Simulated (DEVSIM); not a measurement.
Device: Pd/Ta2O5/p-Si capacitor, at 300 K.

```csv
layer (left to right),material,thickness (nm),Na (cm⁻³)
1,Ta2O5,3.60,-
2,Si,1600,1.3e17
```

Metal gate on the left, work function 5.2 eV. Fixed charge at the semiconductor interface -4.8e10 cm⁻² (in units of +e); no interface traps.

This is a model device: material constants are rounded textbook-type values typed into the input, and sizes, dopings and lifetimes were drawn at random. Values at 300 K.

```
parameter      Ta2O5       Si
-------------  -----  -------
gap (eV)         4.4    1.124
affinity (eV)    3.3     4.05
permittivity      24     11.7
Nc (cm⁻³)          -  2.86e19
Nv (cm⁻³)          -   3.1e19
```

DEVSIM, 1D Poisson equation in equilibrium, Boltzmann statistics, complete ionisation; no quantum confinement or tunnelling. Metal contacts follow the ideal Schottky-Mott rule: no Fermi-level pinning, no interface dipoles.

### Question
Tabulate band edges, carrier densities and field at 0.7 V on the gate.

### Answer
Energies count from the Fermi level of the right contact; mesh points crowd at the junctions.

```json
[
 {"x (μm)": "0.000", "Ec (eV)": "1.200", "Ev (eV)": "-3.200", "n (cm⁻³)": "< 1e2", "p (cm⁻³)": "< 1e2", "field (V/cm)": "71000"},
 {"x (μm)": "0.0008937", "Ec (eV)": "1.206", "Ev (eV)": "-3.194", "n (cm⁻³)": "< 1e2", "p (cm⁻³)": "< 1e2", "field (V/cm)": "71000"},
 {"x (μm)": "0.001978", "Ec (eV)": "1.214", "Ev (eV)": "-3.186", "n (cm⁻³)": "< 1e2", "p (cm⁻³)": "< 1e2", "field (V/cm)": "71000"},
 {"x (μm)": "0.003021", "Ec (eV)": "1.222", "Ev (eV)": "-3.178", "n (cm⁻³)": "< 1e2", "p (cm⁻³)": "< 1e2", "field (V/cm)": "71000"},
 {"x (μm)": "0.004242", "Ec (eV)": "0.485", "Ev (eV)": "-0.639", "n (cm⁻³)": "2.1e11", "p (cm⁻³)": "5.6e8", "field (V/cm)": "140000"},
 {"x (μm)": "0.005988", "Ec (eV)": "0.508", "Ev (eV)": "-0.616", "n (cm⁻³)": "8.2e10", "p (cm⁻³)": "1.4e9", "field (V/cm)": "130000"},
 {"x (μm)": "0.009425", "Ec (eV)": "0.553", "Ev (eV)": "-0.571", "n (cm⁻³)": "1.4e10", "p (cm⁻³)": "8.0e9", "field (V/cm)": "130000"},
 {"x (μm)": "0.01987", "Ec (eV)": "0.675", "Ev (eV)": "-0.449", "n (cm⁻³)": "1.3e8", "p (cm⁻³)": "9.0e11", "field (V/cm)": "110000"},
 {"x (μm)": "0.03674", "Ec (eV)": "0.826", "Ev (eV)": "-0.298", "n (cm⁻³)": "380000", "p (cm⁻³)": "3.1e14", "field (V/cm)": "72000"},
 {"x (μm)": "0.06994", "Ec (eV)": "0.963", "Ev (eV)": "-0.161", "n (cm⁻³)": "1900", "p (cm⁻³)": "6.1e16", "field (V/cm)": "15000"},
 {"x (μm)": "0.1353", "Ec (eV)": "0.982", "Ev (eV)": "-0.142", "n (cm⁻³)": "900", "p (cm⁻³)": "1.3e17", "field (V/cm)": "63"},
 {"x (μm)": "0.3338", "Ec (eV)": "0.982", "Ev (eV)": "-0.142", "n (cm⁻³)": "890", "p (cm⁻³)": "1.3e17", "field (V/cm)": "≈ 0"},
 {"x (μm)": "0.6545", "Ec (eV)": "0.982", "Ev (eV)": "-0.142", "n (cm⁻³)": "890", "p (cm⁻³)": "1.3e17", "field (V/cm)": "≈ 0"},
 {"x (μm)": "1.089", "Ec (eV)": "0.982", "Ev (eV)": "-0.142", "n (cm⁻³)": "890", "p (cm⁻³)": "1.3e17", "field (V/cm)": "≈ 0"},
 {"x (μm)": "1.398", "Ec (eV)": "0.982", "Ev (eV)": "-0.142", "n (cm⁻³)": "890", "p (cm⁻³)": "1.3e17", "field (V/cm)": "≈ 0"},
 {"x (μm)": "1.500", "Ec (eV)": "0.982", "Ev (eV)": "-0.142", "n (cm⁻³)": "890", "p (cm⁻³)": "1.3e17", "field (V/cm)": "≈ 0"},
 {"x (μm)": "1.551", "Ec (eV)": "0.982", "Ev (eV)": "-0.142", "n (cm⁻³)": "890", "p (cm⁻³)": "1.3e17", "field (V/cm)": "≈ 0"},
 {"x (μm)": "1.578", "Ec (eV)": "0.982", "Ev (eV)": "-0.142", "n (cm⁻³)": "890", "p (cm⁻³)": "1.3e17", "field (V/cm)": "≈ 0"},
 {"x (μm)": "1.594", "Ec (eV)": "0.982", "Ev (eV)": "-0.142", "n (cm⁻³)": "890", "p (cm⁻³)": "1.3e17", "field (V/cm)": "≈ 0"},
 {"x (μm)": "1.599", "Ec (eV)": "0.982", "Ev (eV)": "-0.142", "n (cm⁻³)": "890", "p (cm⁻³)": "1.3e17", "field (V/cm)": "≈ 0"},
 {"x (μm)": "1.602", "Ec (eV)": "0.982", "Ev (eV)": "-0.142", "n (cm⁻³)": "890", "p (cm⁻³)": "1.3e17", "field (V/cm)": "≈ 0"},
 {"x (μm)": "1.604", "Ec (eV)": "0.982", "Ev (eV)": "-0.142", "n (cm⁻³)": "890", "p (cm⁻³)": "1.3e17", "field (V/cm)": "≈ 0"}
]
```
